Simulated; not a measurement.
The parent structure is ZrSiO₄ (space group I4_1/amd, No. 141; a = 6.616 Å, c = 5.977 Å). Axes: x, y, z lie along a, b, c of the conventional cell.

All numbers come from Kohn–Sham DFT with the PBEsol functional, run with PAW and 420 eV plane waves, without spin-orbit coupling.

For the base:

```
Property                            Value
-----------------------------  ----------
Shortest interatomic distance  3.081 bohr
```

The change: biaxial strain +2.50 %, plane normal [001], relaxed out of plane (Cartesian); in-plane vectors clamped, the third vector and the atoms free.

### Question
How does this affect the energy relative to the base?

### Answer
The energy grows by 15 meV/atom.

### Question
What happens to the out-of-plane strain?

### Answer
The out-of-plane strain amounts to -1.43 %.

### Question
What happens to the in-plane stress?

### Answer
The mean in-plane stress (compression positive) comes out as -8.1 GPa.

### Question
How does this affect the shortest interatomic distance?

### Answer
The shortest interatomic distance rises by 0.014 bohr to 3.095 bohr.

Whether these cells are dynamically stable was not tested.
